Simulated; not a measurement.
Consider CuAu (space group P4/mmm, No. 123; a = 2.869 Å, c = 3.645 Å; relaxed with 0.1 eV smearing). Axes: x, y, z lie along a, b, c of the conventional cell.

The values are results of Kohn–Sham DFT with the PBE functional, run with PAW and 420 eV plane waves, spin-orbit coupling left out, not measurements.

Base values:

Pressure: 0.0 GPa

It is then changed as follows: tensile biaxial strain of 1.86 % in the plane normal to [001], as in epitaxy on a mismatched substrate; the out-of-plane cell vector and the atoms relax.

### Question
What happens to the pressure?

### Answer
The pressure (mean of the normal stresses, compression positive) goes from zero to -0.3 GPa.

### Question
How does this affect the out-of-plane strain?

### Answer
The out-of-plane strain amounts to -3.42 %.

No phonon test of stability was made. The final runs are not spin-polarised.
